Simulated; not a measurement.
## A self-consistent single point of the (001) slab of Lu (cut from a parent of space group no. 194; 4 atoms in the cell) with the unnamed code

Level of theory: PBE (plane waves, PAW; the unnamed code).

Input as run:

Unnamed-code input:
```yaml
# Lu
crystal:
  lattice:
    - [3.48250000, 0.00000000, 0.00000000]
    - [-1.74125000, 3.01593300, 0.00000000]
    - [0.00000000, 0.00000000, 22.28340800]
  atoms:
    - { symbol: Lu, position: [0.66666700, 0.33333300, 0.43804800] }
    - { symbol: Lu, position: [0.33333300, 0.66666700, 0.31413500] }
    - { symbol: Lu, position: [0.66666700, 0.33333300, 0.68586500] }
    - { symbol: Lu, position: [0.33333300, 0.66666700, 0.56195600] }
basis:
  ecutwfc: 420.0
kpoints:
  mp_grid:
    grid: [10, 10, 1]
hamiltonian:
  xc: pbe
  pseudopotentials:
    kind: paw
scf:
  occupations:
    method: gaussian
    width: 0.1
output:
  forces: true
  eigenvalues: true
  stress: true
```

Output (repeated stretches shortened):

```
WARN the atoms were moved onto the symmetric positions of the space group found under crystal.symmetry.tolerance 1.0e-5 (fractional …
WARN dft: RAYON_NUM_THREADS=1 ignored (pool sized by the plan → 1); use --threads N
Pseudopotentials: kind: paw
Pseudopotential: Lu, paw, valence charge 25
Crystal: 4 atoms, lattice volume = 234.042 Å³
Basis set: ecut = 420 eV, 4557 PW (Γ), exchange–correlation on 48×48×300 points (8 copies of the dense FFT grid, shifted against one another)
Bands: 60, of which v1, the nominal top of the filled ones, is band 50 counted from 1 (49 counted from 0)
Symmetry: 12 space group operations
Space group: P-3m1 (ITA 164), of the structure as read, at distance tolerance 6.2e-5 Å
k-points: 14 of 100
Initial density: superposition of atomic densities (neutral atoms: chi_scale 0, normalization atom), corrected by the library's trained network
Initial wavefunctions: pseudopotential atomic-orbital guess
Eigensolver: davidson
Functional: x = pbe(κ = 0.804, μ = 0.2195149727645171), c = pbe(β = 0.06672455060314922)
SCF iter   1: F=—  HF=-58928.215013 eV  |F-HF|=—  |Δ(HF+E_count)|=         —  Δρ=2.97e-3  dr2=4.05e-2  ethr=1.77e-3  ⟨swp⟩=8.0  Hψ=3331  notcnv=0
all-band conjugate gradients solve this SCF's bands
preconditioner: auto → LDOS
SCF iter   2: F=—  HF=-58928.204233 eV  |F-HF|=—  |Δ(HF+E_count)|=   1.08e-2  Δρ=1.88e-3  dr2=1.02e-2  ethr=4.05e-5  ⟨swp⟩=3.5  Hψ=2272  notcnv=0  defer=48
SCF iter   3: F=—  HF=-58928.202540 eV  |F-HF|=—  |Δ(HF+E_count)|=   1.69e-3  Δρ=2.14e-3  dr2=7.98e-3  ethr=1.02e-5  ⟨swp⟩=3.0  Hψ=1938  notcnv=0  defer=48
SCF iter   4: F=—  HF=-58928.195731 eV  |F-HF|=—  |Δ(HF+E_count)|=   6.81e-3  Δρ=5.85e-4  dr2=7.10e-4  ethr=7.98e-6  ⟨swp⟩=2.3  Hψ=1805  notcnv=0  defer=16
SCF iter   5: F=—  HF=-58928.195605 eV  |F-HF|=—  |Δ(HF+E_count)|=   1.26e-4  Δρ=2.60e-4  dr2=4.13e-4  ethr=7.10e-7  ⟨swp⟩=2.1  Hψ=1512  notcnv=0  defer=16
SCF iter   6: F=—  HF=-58928.195557 eV  |F-HF|=—  |Δ(HF+E_count)|=   4.84e-5  Δρ=9.16e-5  dr2=4.41e-5  ethr=4.13e-7  ⟨swp⟩=2.3  Hψ=1377  notcnv=0  defer=16
SCF iter   7: F=—  HF=-58928.195647 eV  |F-HF|=—  |Δ(HF+E_count)|=   9.03e-5  Δρ=6.87e-5  dr2=1.73e-5  ethr=4.41e-8  ⟨swp⟩=2.9  Hψ=1692  notcnv=0  defer=16
SCF iter   8: F=—  HF=-58928.195639 eV  |F-HF|=—  |Δ(HF+E_count)|=   8.01e-6  Δρ=2.13e-5  dr2=1.39e-6  ethr=1.73e-8  ⟨swp⟩=3.0  Hψ=1525  notcnv=0  defer=16
SCF iter   9: F=—  HF=-58928.195639 eV  |F-HF|=—  |Δ(HF+E_count)|=   2.78e-7  Δρ=1.01e-5  dr2=6.91e-7  ethr=1.39e-9  ⟨swp⟩=2.9  Hψ=1683  notcnv=0  defer=16
SCF iter  10: F=-58928.195639 eV  HF=-58928.195639 eV  |F-HF|=1.26e-8  |Δ(HF+E_count)|=   4.42e-8  Δρ=5.34e-6  dr2=9.51e-8  ethr=1.00e-10  ⟨swp⟩=13.1  Hψ=5371  notcnv=0
SCF 1 converged in 10 iterations: F = -58928.195639 eV  dr2 = 9.51e-8
SCF converged after 10 iterations
Free energy (F): -58928.195639 eV
Harris-Foulkes:  -58928.195639 eV  (|F-HF|=1.26e-8)
Internal energy: -58928.143576 eV  (E = F + TS)
E sigma→0 (E₀):  -58928.169607 eV
Entropy (-TS):   -0.052063 eV (-13.016 meV/atom)
Fermi energy:    5.285953 eV
--- Per-component energies (eV) ---
  E_band       = -876.388849
  E_kinetic    = 1667.120042
  E_local      = -112433.894747  (includes V_loc(G=0)·N_el)
  E_nonlocal   = 2308.208482
  E_hartree    = 53600.328245
  E_xc         = -868.313986
  E_vxc        = -1027.194599  (∫ρ·V_xc dr)
  E_paw        = -29497.610342  (= ΣΔE_a)
  E_vpaw       = 1408.771369  (= ΣTr[D̂ρ^β])
  E_aug_tail   = 0.000143  (compensation charges beyond the density's cutoff)
  E_ewald      = 26296.018588
  E_smearing   = -0.052063  (= −TS)
  E_closure    = -0.000000  (closes the sum)
  Σ components = -58928.195639   (vs F -58928.195639, Δ=0.00e0)
--- Forces (eV/Å), atoms counted from 1 ---
  atom   1  Lu     0.00000000     0.00000000    -0.14623109
  atom   2  Lu     0.00000000     0.00000000     0.13132979
  atom   3  Lu    -0.00000000     0.00000000    -0.13132979
  atom   4  Lu     0.00000000    -0.00000000     0.14623109
  max |Σ_I F_I| component: 0.00e0 eV/Å
--- Stress (GPa, compression-positive) ---
       -0.620826       0.000000       0.000000
       -0.000000      -0.620826       0.000000
        0.000000       0.000000      -0.468317
  P = ⅓ Tr σ = -0.5700 GPa (-5.700 kbar)
  The stress holds the Pulay correction. Without it, at fixed plane waves, as pw.x and ABINIT print it: P = -0.5912 GPa
--- Band table (eV; the first three rows and the last of 14) ---
  k-point 0: bands = ["-51.4168", "-51.4168", "-50.7313", "-50.7142", "-22.1681", "-22.1605", "-21.8999", "-21.8999", "-21.8999", "-21.8999", "-21.5503", "-21.2891", "-21.2475", "-21.2475", "-21.2077", "-21.2077", "-0.4486", "-0.2033", "-0.2030", [...]
  k-point 1: bands = ["-51.4151", "-51.4151", "-50.7293", "-50.7129", "-22.1616", "-22.1552", "-21.9348", "-21.9342", "-21.9079", "-21.9078", "-21.5434", "-21.3079", "-21.2636", "-21.2570", "-21.2391", "-21.2140", "-0.2172", "-0.1979", "-0.1947", [...]
  k-point 2: bands = ["-51.4108", "-51.4108", "-50.7239", "-50.7096", "-22.1448", "-22.1416", "-22.0237", "-22.0226", "-21.9286", "-21.9286", "-21.5292", "-21.3841", "-21.3169", "-21.2813", "-21.2778", "-21.2309", "-0.1837", "-0.1836", "-0.1786", [...]
  k-point 13: bands = ["-51.3976", "-51.3976", "-50.7047", "-50.7025", "-22.1722", "-22.1720", "-22.1065", "-22.1061", "-22.0978", "-22.0970", "-21.5371", "-21.5160", "-21.4781", "-21.4099", "-21.3412", "-21.3213", "-0.1829", "-0.1829", "-0.1726", [...]
```

The run converged in 10 iterations.

The starting cell has typed, rounded lattice constants, without a prior relaxation at this level. The slab is cut from that crystal, and its faces are unrelaxed. Its lattice was rescaled by up to half a per cent. Spin-orbit coupling is off.
